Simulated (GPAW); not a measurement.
Input and output of a self-consistent single point for SrClF (P4/nmm, 6 atoms in the cell) (GPAW).

Level of theory: LDA (Perdew-Wang 92), GPAW PAW datasets LDA (gpaw-data 1.0.1) (plane waves; GPAW).

```xyz
6
Lattice="4.1296 0.0000 0.0000 0.0000 4.1296 0.0000 0.0000 0.0000 6.9766" Properties=species:S:1:pos:R:3 pbc="T T T"
Sr     0.0000     2.0648     5.5778
Sr     2.0648     0.0000     1.3988
Cl     2.0648     0.0000     4.4992
Cl     0.0000     2.0648     2.4774
F      2.0648     2.0648     0.0000
F      0.0000     0.0000     0.0000
```

Reference input (self-consistent single point, DFT PBEsol, plane waves, GPAW PAW datasets PBEsol (made by gpaw-setup)): mode = pw; ecut = 950 eV; xc = PBEsol; kpts = 7 7 4; mesh shift (steps) = 0 0 0; occupations.name = fermi-dirac; occupations.width = 0.01 eV; nbands = -6; convergence.density = 1e-05 e/electron; convergence.bands = -4; symmetry.symmorphic = false; symmetry.tolerance = 0.0005. This run's input differs from it in these lines:

```diff
@@ -17,3 +17,3 @@
 calc = GPAW(mode=PW(950),
-            xc='PBEsol',
+            xc='LDA',
             kpts={'size': (7, 7, 4), 'gamma': True},
```

Its files differ too (potentials: GPAW PAW datasets LDA (gpaw-data 1.0.1)).

The program printed (abridged):

```
     iter     time        total  log10-change:
                         energy   eigst   dens
iter:   1 --:--:--   -34.285231   +0.51
iter:   2 --:--:--   -34.028948   -0.08  -1.27
iter:   3 --:--:--   -33.300150   -0.18  -1.32
iter:   4 --:--:--   -33.227026   -0.45  -1.48
iter:   5 --:--:--   -33.436478   -0.59  -1.58
iter:   6 --:--:--   -33.209686   -0.96  -1.84
iter:   7 --:--:--   -33.206085   -1.24  -2.30
iter:   8 --:--:--   -33.200508c  -1.71  -2.30
iter:   9 --:--:--   -33.203780c  -1.87  -2.92
iter:  10 --:--:--   -33.200781c  -2.07  -2.79
iter:  11 --:--:--   -33.200412c  -2.47  -3.11
iter:  12 --:--:--   -33.200334c  -2.84  -3.53
   [... 11 lines left out ...]
iter:  24 --:--:--   -33.200320c  -5.78  -4.82
iter:  25 --:--:--   -33.200320c  -6.03  -4.66
iter:  26 --:--:--   -33.200320c  -6.29  -4.97
iter:  27 --:--:--   -33.200320c  -6.45  -4.73
iter:  28 --:--:--   -33.200320c  -7.25  -5.83c
iter:  29 --:--:--   -33.200320c  -7.31  -5.87c
iter:  30 --:--:--   -33.200320c  -7.64c -5.90c
Converged after 30 iterations.

Dipole moment: (-0.000000, -0.000000, -0.000000) |e|*Ang

Energy contributions relative to reference atoms: (reference = -203229.646978)

Kinetic:        +22.348584
Potential:      -21.654031
External:        +0.000000
XC:             -33.519414
Entropy (-ST):   -0.000000
Local:           -0.375459
SIC:             +0.000000
--------------------------
Free energy:    -33.200320
Extrapolated:   -33.200320

Showing only first 2 kpts
 Kpt  Band  Eigenvalues  Occupancy
  0    22      2.28901    2.00000
  0    23      2.28901    2.00000
  0    24      7.94060    0.00000
  0    25      8.03069    0.00000

  1    22      2.26383    2.00000
  1    23      2.26383    2.00000
  1    24      8.15476    0.00000
  1    25      8.46541    0.00000

Fermi level: 4.96711

Gap: 5.652 eV
Transition (v -> c):
   [... lines left out ...]
  0 Sr    0.00000    0.00000    0.18306
  1 Sr    0.00000    0.00000   -0.18306
  2 Cl    0.00000    0.00000    0.01976
  3 Cl    0.00000    0.00000   -0.01976
  4 F    -0.00000    0.00000    0.00000
  5 F     0.00000    0.00000    0.00000

Stress tensor:
     0.029396     0.000000    -0.000000
     0.000000     0.029396     0.000000
    -0.000000     0.000000     0.028640
Stress (GPa, Voigt): [ 4.7098  4.7098  4.5887  0.     -0.      0.    ]
```

The run converged in 30 iterations. GPAW prints stress with tension positive. Against the reference run the largest force goes from 0.038 to 0.183 eV/Å and the gap on the mesh goes from 5.787 to 5.652 eV.

The starting cell comes from a database of computed structures (which also holds hypothetical and non-ambient phases and stackings), without a prior relaxation at this level.

Cost on one core of a shared machine: roughly 2 min.
